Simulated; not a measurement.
A structure of Cu-slab on hBN (a run towards one local minimum of the spacing) (the planes next to the gap being B/N below and Cu above; layers strained to one cell) off equilibrium:

```yaml
crystal:
  lattice:
    - [4.34540, 0.00000, 0.00000]
    - [-2.17270, 3.76323, 0.00000]
    - [0.00000, 0.00000, 27.28300]
  atoms:
    - { symbol: B, position: [0.33333, 0.33333, 0.34820] }
    - { symbol: B, position: [0.66667, 0.00000, 0.34820] }
    - { symbol: B, position: [0.00000, 0.66667, 0.34820] }
    - { symbol: N, position: [0.33333, 0.00000, 0.34820] }
    - { symbol: N, position: [0.66667, 0.66667, 0.34820] }
    - { symbol: N, position: [0.00000, 0.33333, 0.34820] }
    - { symbol: Cu, position: [0.00000, 0.00000, 0.42517] }
    - { symbol: Cu, position: [0.33333, 0.66667, 0.42517] }
    - { symbol: Cu, position: [0.66667, 0.33333, 0.42517] }
    - { symbol: Cu, position: [0.66667, 0.66667, 0.50072] }
    - { symbol: Cu, position: [0.00000, 0.33333, 0.50072] }
    - { symbol: Cu, position: [0.33333, 0.00000, 0.50072] }
    - { symbol: Cu, position: [0.66667, 0.00000, 0.57627] }
    - { symbol: Cu, position: [0.00000, 0.66667, 0.57627] }
    - { symbol: Cu, position: [0.33333, 0.33333, 0.57627] }
    - { symbol: Cu, position: [0.00000, 0.00000, 0.65181] }
    - { symbol: Cu, position: [0.33333, 0.66667, 0.65181] }
    - { symbol: Cu, position: [0.66667, 0.33333, 0.65181] }
```

Calculation: PBE+D3(BJ) (plane waves to 420 eV, PAW). Scalar-relativistic, without spin–orbit coupling. Its k-point mesh 9×9×1, Fermi–Dirac width 0.05 eV. A dipole correction is on.

Problem. What forces act on the atoms (eV/Å, in the order given)?

Solution. 
```json
[
 {"atom": "B1", "Fx": "0.000", "Fy": "0.000", "Fz": "0.472"},
 {"atom": "B2", "Fx": "0.000", "Fy": "0.000", "Fz": "0.472"},
 {"atom": "B3", "Fx": "0.000", "Fy": "0.000", "Fz": "0.472"},
 {"atom": "N4", "Fx": "0.000", "Fy": "0.000", "Fz": "-2.078"},
 {"atom": "N5", "Fx": "0.000", "Fy": "0.000", "Fz": "-2.078"},
 {"atom": "N6", "Fx": "0.000", "Fy": "0.000", "Fz": "-2.078"},
 {"atom": "Cu7", "Fx": "0.000", "Fy": "0.000", "Fz": "1.576"},
 {"atom": "Cu8", "Fx": "0.000", "Fy": "0.000", "Fz": "1.576"},
 {"atom": "Cu9", "Fx": "0.000", "Fy": "0.000", "Fz": "1.576"},
 {"atom": "Cu10", "Fx": "0.000", "Fy": "0.000", "Fz": "0.011"},
 {"atom": "Cu11", "Fx": "0.000", "Fy": "0.000", "Fz": "0.011"},
 {"atom": "Cu12", "Fx": "0.000", "Fy": "0.000", "Fz": "0.011"},
 {"atom": "Cu13", "Fx": "0.000", "Fy": "0.000", "Fz": "-0.083"},
 {"atom": "Cu14", "Fx": "0.000", "Fy": "0.000", "Fz": "-0.083"},
 {"atom": "Cu15", "Fx": "0.000", "Fy": "0.000", "Fz": "-0.083"},
 {"atom": "Cu16", "Fx": "0.000", "Fy": "0.000", "Fz": "0.102"},
 {"atom": "Cu17", "Fx": "0.000", "Fy": "0.000", "Fz": "0.102"},
 {"atom": "Cu18", "Fx": "0.000", "Fy": "0.000", "Fz": "0.102"}
]
```
